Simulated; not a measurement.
Carrier properties of ZnS (P6_3mc)

Consider the following.

```
CELL_PARAMETERS angstrom
      3.78554     0.00000     0.00000
     -1.89277     3.27838     0.00000
      0.00000     0.00000    18.57717
ATOMIC_POSITIONS crystal
  Zn 0.33333 0.66667 0.83328
  Zn 0.66667 0.33333 0.33328
  Zn 0.66667 0.33333 0.66683
  Zn 0.33333 0.66667 0.16683
  Zn 0.00000 0.00000 0.50003
  Zn 0.00000 0.00000 0.00003
  S  0.33333 0.66667 0.95812
  S  0.66667 0.33333 0.45812
  S  0.66667 0.33333 0.79163
  S  0.33333 0.66667 0.29163
  S  0.00000 0.00000 0.62511
  S  0.00000 0.00000 0.12511
```

Calculation: PBEsol, rigid bands (plane waves, PAW, scalar-relativistic). Geometry: cell and atoms relaxed with PBEsol.

```json
{
  "band_gap": "2.11 eV",
  "electron conductivity mass (300 K, dilute)": "0.183 (x), 0.183 (y), 0.175 (z) mₑ",
  "hole conductivity mass (300 K, dilute)": "1.01 (x), 1.01 (y), 1.22 (z) mₑ",
  "effective density of states N_c (300 K)": "1.9e18 cm⁻³",
  "effective density of states N_v (300 K)": "6.1e19 cm⁻³",
  "density_of_states_mass_electrons": "0.180 mₑ",
  "density_of_states_mass_holes": "1.82 mₑ",
  "Seebeck coefficient, n-type 1e19 cm⁻³, 300 K": "-105 μV/K",
  "Seebeck coefficient, p-type 1e19 cm⁻³, 300 K": "380 μV/K",
  "best p-type power factor at 300 K for τ = 10 fs (best axis; densities from 1e16 to 1e21 cm⁻³ tried, whether or not they can be reached)": "11.0 μW/(cm·K²) at 3e20 cm⁻³"
}
```

Rigid bands; masses and Seebeck coefficients take one relaxation time τ for all states and one kind of carrier; polarons and phonon drag are left out. Spin-orbit coupling is left out; where it splits the top of the valence band, N_v and the p-type Seebeck coefficient come out somewhat high without it.

ZnS (P6_3mc) is not the form stable at room temperature and pressure; it is a metastable, high-pressure, high- or low-temperature or hypothetical form.
